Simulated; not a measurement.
## How the band gap of MoS2 (P6₃/mmc, No. 194; start mp-1018809) moves with the method

No measured value is used here. This is not the usual 2H stacking of molybdenite: Mo atoms of neighbouring layers lie directly above each other, as in 2H-NbS2. The PBEsol cell has c = 13.04 Å, so the layers are further apart than in molybdenite, which widens the indirect gap.

```csv
level (code),value (eV)
HSE06,___
PBE0,2.49
r²SCAN0,2.55
```

Task: Fill in the missing entries.

Result: 
- HSE06, value (eV): 1.81

Computed values are for a static lattice. Levels without +SOC have no spin–orbit coupling; where heavier elements are present it shifts gaps, mostly down, and can invert bands.  Values are at the PBEsol cell. Cutoffs differ between the levels. The program's density-functional and Hartree–Fock values are scalar-relativistic unless marked +SOC, with PAW data made under PBE.

A start named mp-… is a Materials Project structure, which can be a computed phase never made.
